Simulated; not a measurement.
Start from an 8-atom supercell of SiC in the wurtzite structure (space group P6_3mc, No. 186; a = 3.092 Å, c = 5.074 Å) at its relaxed geometry.

(Cell as relaxed with PBE.)

Levels (PAW, earlier PAW set): PBE (420 eV, no SOC); PBEsol (420 eV, no spin-orbit coupling).

Each level relaxes its own structure.

Now apply this change: a neutral C on a Si site (antisite), atoms relaxed at fixed cell, starting from a slightly rattled geometry.

| quantity | PBE | PBEsol |
|---|---|---|
| pressure | -22.0 GPa | … |
| largest displacement of a host atom from its site in the perfect cell | 0.25 Å | … |

Predict the PBEsol column.


- pressure, PBEsol: -23.2 GPa
- largest displacement of a host atom from its site in the perfect cell, PBEsol: 0.25 Å

PBE's pressure lies 1.2 GPa above PBEsol's; the two agree on the largest displacement of a host atom from its site in the perfect cell. Neither level is exact; PBEsol is the comparison here, not a measurement.

In so small a cell the defect repeats every few ångströms: this is an ordered compound, not a dilute defect. Seeded moments were not kept for C on a Si site (antisite).
